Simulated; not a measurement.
Starting structure for La on the 1x1 (100) surface of rock-salt ZrN (cut with top plane N + Zr), one in a 2x2 cell, started at the site 'top N'.

Host crystal: rock-salt ZrN, a metal or without a clear band gap (PBE).

```
CELL_PARAMETERS angstrom
      6.49788     0.00000     0.00000
      0.00000     6.49788     0.00000
      0.00000     0.00000    26.00000
ATOMIC_POSITIONS crystal
  N  0.00000 0.00000 0.36606
  N  0.00000 0.50000 0.36606
  N  0.50000 0.00000 0.36606
  N  0.50000 0.50000 0.36606
  Zr 0.25000 0.25000 0.37177
  Zr 0.25000 0.75000 0.37177
  Zr 0.75000 0.25000 0.37177
  Zr 0.75000 0.75000 0.37177
  N  0.25000 0.25000 0.45426
  N  0.25000 0.75000 0.45426
  N  0.75000 0.25000 0.45426
  N  0.75000 0.75000 0.45426
  Zr 0.00000 0.00000 0.45700
  Zr 0.00000 0.50000 0.45700
  Zr 0.50000 0.00000 0.45700
  Zr 0.50000 0.50000 0.45700
  N  0.00000 0.00000 0.54574
  N  0.00000 0.50000 0.54574
  N  0.50000 0.00000 0.54574
  N  0.50000 0.50000 0.54574
  Zr 0.25000 0.25000 0.54300
  Zr 0.25000 0.75000 0.54300
  Zr 0.75000 0.25000 0.54300
  Zr 0.75000 0.75000 0.54300
  N  0.25000 0.25000 0.63394
  N  0.25000 0.75000 0.63394
  N  0.75000 0.25000 0.63394
  N  0.75000 0.75000 0.63394
  Zr 0.00000 0.00000 0.62823
  Zr 0.00000 0.50000 0.62823
  Zr 0.50000 0.00000 0.62823
  Zr 0.50000 0.50000 0.62823
  La 0.25000 0.25000 0.75086
```

Computed with PBE (plane waves to 420 eV, PAW).

Set-up: 33 atoms, 7.0 Å thick at the start under the adsorbate (thin: gaps and levels are the slab's own); mesh 5x5x1; 0.1 eV smearing; dipole correction on; 16 atoms held, the rest relaxed; symmetry of the start imposed; no spin, no spin-orbit, no U, no dispersion correction. Held atoms (counted from 1): 1, 2, 3, 4, 5, 6, 7, 8, 9, 10, 11, 12, 13, 14, 15, 16.

Problem. Which atoms move most when this structure relaxes, how far, and what energy is gained?

Solution. the energy falls by 1.07 eV. At the end it is bonded to N + 4 Zr. In PBE it is, or lies within 0.03 eV of, the lowest of the starts that converged. Moves over a fifth of the largest (Å, atoms counted from 1):

| atom | Δx | Δy | Δz |
|---|---|---|---|
| La33 | 0.00 | 0.00 | -0.63 |
| Zr21 | 0.00 | 0.00 | 0.14 |

Path of the relaxation:

```csv
step,E − E_final (eV),largest force component (eV/Å)
1,1.071,1.548
2,0.505,1.524
3,0.184,1.125
4,0.020,0.180
5,0.010,0.190
6,0.001,0.044
7,0.000,0.030
8,0.000,0.006
```
